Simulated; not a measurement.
Take Rb in the bcc (W type) structure (space group Im-3m, No. 229; a = 5.575 Å) as the base.

The change: Sr replaces 75.0 % of the Rb, ordered in a cell of 4 atoms (starting symmetry P4/mmm) and fully relaxed.

The other end (x = 1) is Sr in the bcc (W type) structure (space group Im-3m, No. 229; a model cell): 51.05 Å³/atom, gap zero; this end may not be an ambient phase.

Levels (PAW): PBEsol (420 eV, scalar-relativistic without spin-orbit coupling); r2SCAN (500 eV, scalar-relativistic without spin-orbit coupling).

The geometry is relaxed with PBEsol.

```
Property           Value
---------------  -------
PBEsol pressure  0.0 GPa
```

**Question.** Predict the pressure from r2SCAN.

**Answer.** The pressure goes from zero to 0.8 GPa.

Single points use the geometry relaxed with PBEsol. Their cutoffs differ, which shifts pressures a little. These are small ordered cells, not random alloys; other orderings at the same x differ. Stability against distortions was not tested. All final runs are without spin polarisation. An odd electron count without spin: RbSr3. This is not the structure that Sr has at room temperature and ambient pressure.
